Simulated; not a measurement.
Functionals compared on the (101) surface of C49 TiSi2 in its 1x1 cell (cut with top plane 4 Si + 2 Ti, bottom plane 4 Si + 2 Ti), outermost plane spacing 1.26 Å in the ideal cut, in the program (plane waves, PAW). The structure was relaxed with PBE; the other rows are single points on it. Cutoff 420 eV (500 eV for r2SCAN).

Slab: 54 atoms, Si36Ti18, 10.1 Å thick at the start (thin: gaps and levels are the slab's own); k 8x3x1, smearing 0.1 eV, dipole-corrected; all atoms relaxed; symmetry of the start imposed; no spin, no spin-orbit, no U. These notes are the PBE run's.

| functional | work function of the top face (eV) | rough cost of the single point |
|---|---|---|
| PBE | 4.21 | – |
| LDA | 4.44 | around 12 core-minutes (rough) |
| PBEsol | 4.27 | about 12 core-minutes (a rough figure) |
| RPBE | 4.11 | very roughly 12 core-minutes |
| r2SCAN | 4.25 | roughly 22 core-minutes |

The program is an electronic-structure code.
